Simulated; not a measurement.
# The (011) surface of orthorhombic GeSe in its 1x1 cell (cut with top plane 2 Ge, bottom plane 2 Ge), relaxed from an ideal cut (the real face may reconstruct), outermost plane spacing 0.80 Å in the ideal cut (one of several cuts of this face), with 4 Ge a cell over the bulk's ratio (in the relaxation 4 Ge–Ge, 4 Ge–Se bonds formed; 4 Ge–Se bonds broke)

Method: PBE with D3(BJ) dispersion (plane waves to 420 eV, PAW).

Set-up: 36 atoms, Ge20Se16, 12.5 Å thick at the start; mesh 5x3x1; 0.025 eV smearing; dipole correction on; all atoms relaxed; start symmetry kept, larger cells not searched; no spin (no spin-polarised run to compare, though such a face may carry moments), no spin-orbit, no U. Its gap by band count is narrow, 0.08 eV on this mesh, and the smearing reaches across it.

```yaml
ionisation potential (bulk valence edge below the top vacuum level): 4.74 eV
energy_released_by_relaxation: 3.48 eV
cost: about 70 core-minutes (a rough figure)
```
